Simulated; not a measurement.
Cell and atoms of amorphous Si30N40Co:

```yaml
crystal:
  lattice:
    - [9.16265, -0.05671, 0.05606]
    - [-0.05671, 9.43686, 0.26904]
    - [0.05606, 0.26904, 9.56252]
  atoms:
    - { symbol: Si, position: [0.93448, 0.65729, 0.48382] }
    - { symbol: Si, position: [0.34195, 0.10636, 0.06643] }
    - { symbol: Si, position: [0.12487, 0.17317, 0.57249] }
    - { symbol: Si, position: [0.94541, 0.96423, 0.42803] }
    - { symbol: Si, position: [0.86668, 0.22292, 0.63809] }
    - { symbol: Si, position: [0.16653, 0.83678, 0.63874] }
    - { symbol: Si, position: [0.06793, 0.45342, 0.71678] }
    - { symbol: Si, position: [0.61332, 0.84549, 0.67724] }
    - { symbol: Si, position: [0.74314, 0.40584, 0.77266] }
    - { symbol: Si, position: [0.44997, 0.67212, 0.56148] }
    - { symbol: Si, position: [0.19414, 0.30813, 0.26722] }
    - { symbol: Si, position: [0.39529, 0.35005, 0.81330] }
    - { symbol: Si, position: [0.58089, 0.10681, 0.85365] }
    - { symbol: Si, position: [0.66755, 0.77110, 0.36269] }
    - { symbol: Si, position: [0.19286, 0.64011, 0.41611] }
    - { symbol: Si, position: [0.24677, 0.61594, 0.90879] }
    - { symbol: Si, position: [0.55850, 0.62243, 0.87523] }
    - { symbol: Si, position: [0.52308, 0.23993, 0.28277] }
    - { symbol: Si, position: [0.67378, 0.45059, 0.45342] }
    - { symbol: Si, position: [0.02367, 0.55243, 0.17322] }
    - { symbol: Si, position: [0.10982, 0.88080, 0.95710] }
    - { symbol: Si, position: [0.38661, 0.33883, 0.49953] }
    - { symbol: Si, position: [0.84698, 0.35265, 0.19703] }
    - { symbol: Si, position: [0.41027, 0.09579, 0.60427] }
    - { symbol: Si, position: [0.83322, 0.10902, 0.96341] }
    - { symbol: Si, position: [0.57773, 0.94320, 0.12637] }
    - { symbol: Si, position: [0.85679, 0.62913, 0.95697] }
    - { symbol: Si, position: [0.34572, 0.53631, 0.15618] }
    - { symbol: Si, position: [0.95855, 0.82750, 0.21814] }
    - { symbol: Si, position: [0.03903, 0.10388, 0.12498] }
    - { symbol: N, position: [0.43321, 0.19874, 0.92402] }
    - { symbol: N, position: [0.85248, 0.51857, 0.10609] }
    - { symbol: N, position: [0.24504, 0.47301, 0.80001] }
    - { symbol: N, position: [0.58932, 0.78121, 0.20399] }
    - { symbol: N, position: [0.41777, 0.61863, 0.99864] }
    - { symbol: N, position: [0.75924, 0.61504, 0.43382] }
    - { symbol: N, position: [0.17391, 0.54619, 0.06875] }
    - { symbol: N, position: [0.26676, 0.94116, 0.03458] }
    - { symbol: N, position: [0.76237, 0.20498, 0.81100] }
    - { symbol: N, position: [0.36595, 0.26238, 0.66724] }
    - { symbol: N, position: [0.22913, 0.01753, 0.60879] }
    - { symbol: N, position: [0.00341, 0.03392, 0.95929] }
    - { symbol: N, position: [0.05121, 0.98021, 0.26661] }
    - { symbol: N, position: [0.87396, 0.19949, 0.11017] }
    - { symbol: N, position: [0.71220, 0.71269, 0.89614] }
    - { symbol: N, position: [0.81453, 0.88219, 0.32836] }
    - { symbol: N, position: [0.21387, 0.28083, 0.44460] }
    - { symbol: N, position: [0.97799, 0.76254, 0.05021] }
    - { symbol: N, position: [0.49070, 0.09320, 0.18544] }
    - { symbol: N, position: [0.49125, 0.49614, 0.50439] }
    - { symbol: N, position: [0.02899, 0.67708, 0.31359] }
    - { symbol: N, position: [0.32415, 0.63830, 0.29280] }
    - { symbol: N, position: [0.90453, 0.50461, 0.81482] }
    - { symbol: N, position: [0.56373, 0.81494, 0.50101] }
    - { symbol: N, position: [0.94344, 0.11519, 0.51873] }
    - { symbol: N, position: [0.57034, 0.44374, 0.83025] }
    - { symbol: N, position: [0.06400, 0.54264, 0.54907] }
    - { symbol: N, position: [0.16090, 0.77079, 0.82116] }
    - { symbol: N, position: [0.99517, 0.82519, 0.54755] }
    - { symbol: N, position: [0.27505, 0.73102, 0.54250] }
    - { symbol: N, position: [0.38298, 0.36811, 0.23468] }
    - { symbol: N, position: [0.02183, 0.38627, 0.26454] }
    - { symbol: N, position: [0.03840, 0.27367, 0.69509] }
    - { symbol: N, position: [0.48721, 0.70998, 0.73148] }
    - { symbol: N, position: [0.67479, 0.00937, 0.98056] }
    - { symbol: N, position: [0.53513, 0.01232, 0.71275] }
    - { symbol: N, position: [0.68653, 0.34387, 0.30225] }
    - { symbol: N, position: [0.48904, 0.18941, 0.45544] }
    - { symbol: N, position: [0.19551, 0.20082, 0.12849] }
    - { symbol: N, position: [0.75613, 0.36321, 0.59529] }
    - { symbol: Co, position: [0.38035, 0.80232, 0.13517] }
```

Methods: PBE, scalar-relativistic without spin-orbit coupling; r2SCAN, scalar-relativistic without spin-orbit coupling; HSE06, scalar-relativistic without spin-orbit coupling. Neutral PBE cell, which sets geometry, pressure and energy: sampling: a 2×2×2 Γ-centred mesh; Fermi-Dirac width 0.01 eV; collinear spin, started from moments on atoms; no Hubbard U, moments started parallel, and no other order was tried. In the spin-polarised cell the level spacing at the Fermi energy can part levels of unlike spin. The runs ended in different spin states (see the net moments), so their level spacings don't differ by functional or mesh alone. Exact exchange is cut at the faces of this 9 Å cell, which leaves hybrid gaps a finite-size error.

It comes from a melt-quench run on a machine-learned potential (CHGNet), relaxed afterwards by DFT. N atoms were pushed apart during the dynamics, to hinder bonds among them. The hot cell started wider than the set density and was brought back towards it in steps. It is the lowest in DFT energy of 2 quenches. It is a model cell: composition and starting density were chosen by hand, and all elements were melted together. No dispersion term was used. Cooling ran many orders faster than in experiment, which tends to leave more defects and strain. A cell of this size samples the disorder only roughly. Volume and shape were free in the relaxation.

### Question
Give the pressure, the energy against reference phases and the spacing of the highest filled and lowest empty levels.

### Answer

| Property | Value |
|---|---|
| Pressure on a 2×2×2 Γ-centred mesh | 0.05 GPa |
| Largest force and stress component on that mesh (the relaxation ran on the zone centre alone) | 0.12 eV/Å and 0.2 GPa |
| Energy relative to beta Si3N4 + hcp Co, ferromagnetic (lowest mix at this level among the phases computed, not always the ambient ones) | 0.398 eV/atom |
| Level spacing at the Fermi energy on a 2×2×2 Γ-centred mesh (PBE) | 0.87 eV |
| Level spacing at the Fermi energy at the zone centre (PBE) | 0.92 eV |
| Level spacing at the Fermi energy at the zone centre (r2SCAN) | 1.53 eV |
| Level spacing at the Fermi energy at the zone centre (HSE06) | 2.30 eV |
| Distance between the nearest levels spread over more than a fifth of the atoms or a third of the atoms of their main element (six at least) (PBE, zone centre) | 2.94 eV |
| Net moment on a 2×2×2 Γ-centred mesh (PBE) | 3.00 μB |
| Net moment at the zone centre (PBE, r2SCAN, HSE06) | 1.00, 1.00 and 3.00 μB |

### Question
At PBE and the zone centre (net moment 1 μB), how localised are the states just below and above the Fermi level (participation number: the atoms over which a state spreads)?

### Answer
The highest filled state is spread over 1.8 atoms' worth, largest on Co71, with weights by element (charge in smoothed Voronoi cells) Co 0.74, N 0.20, Si 0.06. The lowest empty state is spread over 2.1 atoms' worth, largest on Co71, with weights by element (charge in smoothed Voronoi cells) Co 0.68, N 0.20, Si 0.11.

At PBE the levels at both edges of the gap are localised (band-tail or defect states), and the nearest spread-out levels lie 2.9 eV apart at the zone centre.

Neighbours within Si-Si 2.60 Å, Si-N 2.08 Å, Si-Co 2.61 Å, N-N 1.70 Å, N-Co 2.36 Å, Co-Co 2.77 Å count as bonded. Two cations that share two anions don't count as bonded, nor two that share one unless they lie closer than Si-Si 2.38 Å, Si-Co 2.54 Å, Co-Co 2.70 Å.

Added carriers, by PBE, scalar-relativistic without spin-orbit coupling on the zone centre alone. Charged cells keep the cell fixed and stand in a uniform background, with no image correction, at a width of 0.01 eV; where the count is odd the moment is locked at 1 μB, unless the neutral cell bore moments. Each starts from the undistorted neutral geometry alone. PBE's self-interaction favours spread-out carriers, so it can miss traps that a hybrid finds.

### Question
What happens at PBE when the cell takes an extra electron and the atoms relax?

### Answer
Relaxation lowers the charged cell by 0.46 eV. The largest moves are Si8 0.28 Å, N64 0.19 Å, N45 0.19 Å, N54 0.15 Å. The neutral cell had unpaired spins already, so no single level is told as the carrier's. No bond crosses its cut-off with a change of over 0.15 Å (metal-metal contacts aside). Made neutral again at that geometry, the cell lies +0.54 eV from the neutral start.

### Question
What happens at PBE when the cell takes a hole and the atoms relax?

### Answer
Relaxation lowers the charged cell by 0.93 eV. The largest moves are Si8 0.42 Å, N45 0.41 Å, N54 0.41 Å, N64 0.35 Å. The neutral cell had unpaired spins already, so no single level is told as the carrier's. Bonds formed: Si8-N45. Made neutral again at that geometry, the cell lies +0.59 eV from the neutral start.
